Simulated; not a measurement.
Cs₂HfI₆ (Fm-3m, No. 225, 9 atoms in the cell; start COD 1530776) was calculated with B3LYP (VWN-RPA form) (PAW).

Numerical settings: plane-wave cutoff 460 eV, 4×4×4 k mesh, Fermi–Dirac smearing 0.01 eV, scalar-relativistic PAW data made under PBE.

Cell (measured lattice):

```yaml
crystal:
  lattice:
    - [0.00000, 5.80450, 5.80450]
    - [5.80450, 0.00000, 5.80450]
    - [5.80450, 5.80450, 0.00000]
  atoms:
    - { symbol: Hf, position: [0.00000, 0.00000, 0.00000] }
    - { symbol: Cs, position: [0.75000, 0.75000, 0.75000] }
    - { symbol: Cs, position: [0.25000, 0.25000, 0.25000] }
    - { symbol: I, position: [0.75630, 0.75630, 0.24370] }
    - { symbol: I, position: [0.24370, 0.24370, 0.75630] }
    - { symbol: I, position: [0.75630, 0.24370, 0.75630] }
    - { symbol: I, position: [0.24370, 0.75630, 0.24370] }
    - { symbol: I, position: [0.24370, 0.75630, 0.75630] }
    - { symbol: I, position: [0.75630, 0.24370, 0.24370] }
```

Question: Estimate the band gap and smallest direct gap on the k points sampled that the calculation returns.

Answer: 
band gap: 3.43 eV (on the SCF k mesh)
smallest direct gap on the k points sampled: 3.45 eV

Note: the file's cell can be that of a phase stable at another temperature; cell and atoms aren't relaxed at this level (pressure 2.3 GPa).

Spin–orbit coupling is not included; with these elements it can move the gap by several tenths of an eV or more.

Computed values are for the static lattice.

Cost on a shared machine: roughly 15 core-minutes.

The program is a quantum-chemistry and plane-wave code.
